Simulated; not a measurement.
Consider Mo in the bcc (W type) structure (space group Im-3m, No. 229; a = 3.1612 Å; relaxed with 0.1 eV smearing). Axes: x, y, z lie along the cube axes.

Level of theory: DFT with PBE, PAW potentials and a 420 eV plane-wave cutoff, scalar-relativistic without spin-orbit coupling, earlier PAW set.

Before the change:

```
Property                        Result
-----------------------------  -------
Shortest interatomic distance  2.738 Å
```

It is then changed as follows: the cell is compressed by 5.52 % along z with no lateral relaxation; the atoms relax in the strained cell.

Problem. What does the calculation give for the shortest interatomic distance, energy relative to the base and stress after the change?

Solution. The shortest interatomic distance decreases by 0.0494 Å to 2.688 Å; the energy increases by 77 meV/atom; the stress (xx, yy, zz, yz, xz, xy; compression positive) amounts to (10.6, 10.6, 29.9, 0.0, 0.0, 0.0) GPa.

Whether these cells are dynamically stable was not tested. All final runs are without spin polarisation.
